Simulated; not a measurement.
# InP: energy against strain

InP (zinc blende, F-43m, 26.457 Å³/atom at rest, cube axes along x, y and z) under a strain ε along a cube axis (axis z), the other axes held. PBE in a plane-wave DFT program (PAW, default set), 420 eV, 10×10×10 Γ-centred mesh, Fermi-Dirac smearing 0.05 eV; ions are relaxed within the symmetry of each cell.

Here s stands for strain and y for E less E0.

```csv
strain (%),E less E0 (meV/atom)
-3.00,?
-1.50,1.62
-1.00,0.72
-0.50,0.18
0.00,0.00
0.50,0.18
1.00,0.72
1.50,1.61
```

Taking a parabola for y over the 7 complete rows: Least squares gives y = 0.001 - 0.0021·s + 0.7176·s². Residuals (row less fit): 0.001, -0.001, -0.001, -0.001, 0.001, 0.003, -0.002; standard error 0.002 (degrees of freedom: 4). Twice the quadratic coefficient over the volume, 2 × 0.7176 meV × 10⁴ × 0.1602 / 26.457 Å³, is the elastic constant C11 = 87 ± 0.2 GPa.

Q: Predict the withheld y at s = -3.00 from the fit, and compare with the calculation.

A: y = 0.001 - 0.0021 × (-3.0) + 0.7176 × (-3.0)² = 6.466 meV/atom. The calculation gives 6.58 meV/atom, 0.114 meV/atom above the prediction (1.7 % of the range of y in the table). The row lies outside the fitted rows, so this is an extrapolation. The fitted rows scatter only by rounding.

One order more, fitted to all 13 runs of the series, follows each within 0.01, so the miss is the next term of a smooth law. Rows are the converged runs of the series near zero and its far end; series whose fitted rows scatter by over a few per cent of the range, as at a crossing or softening among them, aren't shown in this form. Most that stay on the fit to the last digits aren't either.
